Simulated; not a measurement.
Subject: the energy of one form of Si over another. The value is E(A) − E(B), in meV per atom.

A: Si (Cmcm), 12 atoms in the cell; the open-framework allotrope known as Si24, in its primitive cell, k-point mesh 10×10×4 on the run's own vectors.
```
CELL_PARAMETERS angstrom
     -3.85246     0.00000     0.00000
      1.92623    -5.37566     0.00000
      0.00000     0.00000    12.74833
ATOMIC_POSITIONS crystal
  Si 0.75714 0.51427 0.94532
  Si 0.24286 0.48573 0.05468
  Si 0.24286 0.48573 0.44532
  Si 0.75714 0.51427 0.55468
  Si 0.42877 0.85755 0.15724
  Si 0.57123 0.14245 0.84276
  Si 0.57123 0.14245 0.65724
  Si 0.42877 0.85755 0.34276
  Si 0.97141 0.94283 0.90951
  Si 0.02859 0.05717 0.09049
  Si 0.02859 0.05717 0.40951
  Si 0.97141 0.94283 0.59049
```

B: Si (diamond, Fd-3m), 2 atoms in the cell, k-point mesh 10×10×10 on the run's own vectors.
```xyz
2
Lattice="0.0000 2.7350 2.7350 2.7350 0.0000 2.7350 2.7350 2.7350 0.0000" Properties=species:S:1:pos:R:3 pbc="T T T"
Si     4.1025     4.1025     4.1025
Si     2.7350     2.7350     2.7350
```

All numbers come from an electronic-structure code, plane waves with PAW, the program's default PAW set, cutoff 420 eV. The structures are at rest with PBE; other levels are single points on them. HSE06 runs on coarser k-point meshes, mended by the PBE difference between the two meshes. Neutral cells; Fermi-Dirac smearing of at most 0.05 eV in the solids, energies taken to zero width. The lattices are those relaxed with PBE, so at other levels the solids can be strained, which adds to the spread. A dispersion term (D3(BJ), or D4 for r2SCAN) was computed beside these levels and is taken off wherever the name lacks it. No zero-point or thermal terms. Cells are local rest points, mostly with their start's symmetry. No phonons were computed.

Predict the value from HSE06.

100 meV/atom for A less B, so Si (diamond, Fd-3m) (B) lies lower.

What do the other levels give, and how wide is the spread?


```json
[
 {"Functional": "PBE", "value (meV/atom)": "90", "less HSE06": "-10"}
]
```

The levels span 10 meV/atom, from PBE (90) to HSE06 (100).
